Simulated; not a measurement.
Computed paths: interstitial Ag in rutile TiO2, charge state +1

Consider interstitial Ag in rutile TiO2, charge state +1. The numbers are results of PBE, PAW (plane waves to 420 eV), not measurements.

72-site cell at the relaxed PBE lattice, one k-point at (0.250, 0.250, 0.250), smearing 0.01 eV, spin-restricted, no finite-size correction. Static, classical nuclei. The charge state is imposed; whether it is stable for some Fermi level was not computed. Sites that were not tried may lie lower.

Barriers: single points on a 2×2×2 k-point mesh shifted by half a step at the bands' geometries.

```tsv
Route	Start site over the lowest site run (eV)	Hop (Å)	Forward barrier (eV)	Backward barrier (eV)	Neighbours at the start	Neighbours at the saddle	Saddle order	Forward, on the band's own sampling (eV)
a direct jump of one Ag atom	0.36	1.38	0.05	0.05	2 O at 2.13, 2 O at 2.15, O at 2.73, O at 2.74; Ti at 2.73, Ti at 2.74, 2 Ti at 2.75 Å	2 O at 2.06, 2 O at 2.35, 2 O at 2.36 Å	inconclusive, on a symmetry element	0.06
a concerted move, in which Ag travels most	0.00	1.81	0.79	0.43	2 O at 2.10, O at 2.11, O at 2.46, O at 2.64, O at 2.65; Ti at 2.72 Å	O at 2.04, O at 2.15, O at 2.19, O at 2.26, O at 2.54 Å	inconclusive	0.82
```

Paths come from CI-NEB runs. Of the routes that converged and passed our checks, the lowest saddle point lies 0.40 eV above the lowest of the sites run (a direct jump of one Ag atom); other sites and other routes may lie lower. The lowest site run is itself no plain interstitial: Ag sits close to a Ti lattice site, and the Ti from there is pushed into the neighbouring channel. In the concerted move Ag leaves for a channel site and this Ti moves back by 1.7 Å. A band can be held on a symmetry element, so unchecked saddle points there may be too high. A further band (a direct jump of one Ag atom, 1.48 Å) gave 0.037 eV forward on its own sampling, 0.41 eV above the lowest site run, but it is nearly flat, so it is not taken as a result.

The whole set of runs took about 7 core-hours (a rough figure).
